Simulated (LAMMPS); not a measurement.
Symmetric tilt boundaries about [001] in Mo (bcc) at 0 K, each the lowest of many starting structures.

All values are model results, not measurements: classical force field (static), pair style meam, file MoCoNiVFeAlCr_2nn.meam, run in LAMMPS.

| rotation (°) | energy | Σ | excess volume | plane |
|---|---|---|---|---|
| 22.6 | 1.56 J/m² | 13 | 0.25 Å | (510) |
| 28.1 | 1.65 J/m² | 17 | 0.25 Å | (410) |
| 36.9 | 1.44 J/m² | 5 | 0.31 Å | (310) |
| 53.1 | 1.74 J/m² | 5 | 0.31 Å | (210) |
| 67.4 | 1.71 J/m² | 13 | 0.23 Å | (320) |
| 73.7 | 1.50 J/m² | 25 | 0.18 Å | (430) |
